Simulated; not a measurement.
# A computed series for Ni3Sn: response to strain

The parent structure is Ni3Sn (space group Pmmn, No. 59; non-magnetic; a cell from a computed database, its experimental status unchecked).

```
CELL_PARAMETERS angstrom
      4.20826     0.00000     0.00000
      0.00000     5.25810     0.00000
      0.00000     0.00000     4.49010
ATOMIC_POSITIONS crystal
  Ni 0.50000 0.74789 0.83251
  Ni 0.50000 0.25211 0.83251
  Ni 0.00000 0.75211 0.16749
  Ni 0.00000 0.24789 0.16749
  Ni 0.00000 0.50000 0.69506
  Ni 0.50000 0.00000 0.30494
  Sn 0.50000 0.50000 0.33123
  Sn 0.00000 0.00000 0.66877
```

Cartesian axes are those of the cell as printed.

Strains are applied to the cell and any free atomic positions relax.

Calculations: PBEsol, PAW, 420 eV (scalar-relativistic without spin-orbit coupling).

Candidates:
(a) uniaxial strain ε_zz = −1.47 %
(b) isotropic strain −1.07 %
(c) isotropic strain −0.16 %

Notes on the quantities. energy relative to the base: free energy F.

### Question
Order them by energy relative to the base, highest first.

### Answer
(b) isotropic strain −1.07 % (+7.9 meV/atom), (a) uniaxial strain ε_zz = −1.47 % (+2.4 meV/atom), (c) isotropic strain −0.16 % (+0.2 meV/atom)

Without a gap, meshes like the base's 11×9×10 leave anisotropic stresses uncertain by several tenths of a GPa, and small strain energies with them. Stability against distortions was not tested. Starting moments died away, wholly or in part, for the base; another magnetic solution may exist. All final runs are without spin polarisation.
